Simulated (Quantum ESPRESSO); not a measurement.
Quantum ESPRESSO run on CsCl (Pm-3m, 2 atoms in the cell): self-consistent single point.

Computed with PBE, spin-orbit coupling, PseudoDojo fully relativistic norm-conserving (PBE) pseudopotentials (plane waves; Quantum ESPRESSO).

```yaml
crystal:
  lattice:
    - [4.11594, 0.00000, 0.00000]
    - [0.00000, 4.11594, 0.00000]
    - [0.00000, 0.00000, 4.11594]
  atoms:
    - { symbol: Cs, position: [0.00000, 0.00000, 0.00000] }
    - { symbol: Cl, position: [0.50000, 0.50000, 0.50000] }
```

Reference input (self-consistent single point, DFT, PBE, plane waves, PseudoDojo standard norm-conserving (PBE) pseudopotentials): ecutwfc = 60 Ry; occupations = smearing; smearing = fermi-dirac; degauss = 0.000734986 Ry; potentials = {Cs: Cs.upf, Cl: Cl.upf}; K_POINTS = automatic 4 4 4 0 0 0; conv_thr = 1e-10 Ry; mixing_beta = 0.3. This run's input differs from it in these lines:

```diff
@@ -17,2 +17,4 @@
   degauss = 0.000734986
+  noncolin = .true.
+  lspinorb = .true.
 /
```

Its files differ too (potentials: PseudoDojo fully relativistic norm-conserving (PBE)).

Log, with long lists cut:

```
     Self-consistent Calculation

     iteration #  1     ecut=    60.00 Ry     beta= 0.30

---- Real-time Memory Report at c_bands before calling an iterative solver
            99 MiB given to the printing process from OS
            72 MiB allocation reported by mallinfo(arena+hblkhd)
------------------

     Threshold (ethr) on eigenvalues was too large:
     Diagonalizing with lowered threshold

---- Real-time Memory Report at c_bands before calling an iterative solver
           112 MiB given to the printing process from OS
            77 MiB allocation reported by mallinfo(arena+hblkhd)
------------------

   [... lines left out ...]

---- Real-time Memory Report at c_bands before calling an iterative solver
           165 MiB given to the printing process from OS
           137 MiB allocation reported by mallinfo(arena+hblkhd)
------------------

     total energy              =     -79.86315977 Ry
     estimated scf accuracy    <          1.6E-10 Ry

     iteration # 11     ecut=    60.00 Ry     beta= 0.30

---- Real-time Memory Report at c_bands before calling an iterative solver
           165 MiB given to the printing process from OS
           137 MiB allocation reported by mallinfo(arena+hblkhd)
------------------
     End of self-consistent calculation

     the Fermi energy is     5.8389 ev

!    total energy              =     -79.86315977 Ry
     estimated scf accuracy    <          1.4E-12 Ry
     smearing contrib. (-TS)   =       0.00000000 Ry
     internal energy E=F+TS    =     -79.86315977 Ry

     convergence has been achieved in  11 iterations

     Forces acting on atoms (cartesian axes, Ry/au):

     atom    1 type  1   force =     0.00000000    0.00000000    0.00000000
     atom    2 type  2   force =     0.00000000    0.00000000    0.00000000

     Total force =     0.000000     Total SCF correction =     0.000000

          total   stress  (Ry/bohr**3)                   (kbar)     P=       10.75
   0.00007310   0.00000000   0.00000000           10.75        0.00        0.00
   0.00000000   0.00007310   0.00000000            0.00       10.75        0.00
   0.00000000   0.00000000   0.00007310            0.00        0.00       10.75

   JOB DONE.
```

The run converged in 11 iterations. Against the reference run the pressure hardly changes (1.07 to 1.08 GPa) and the gap on the mesh goes from 5.294 to 5.229 eV.

The starting cell comes from a database of computed structures (which also holds hypothetical and non-ambient phases and stackings), without a prior relaxation at this level. Its lattice was rescaled by a random factor within 2.5 % of one.
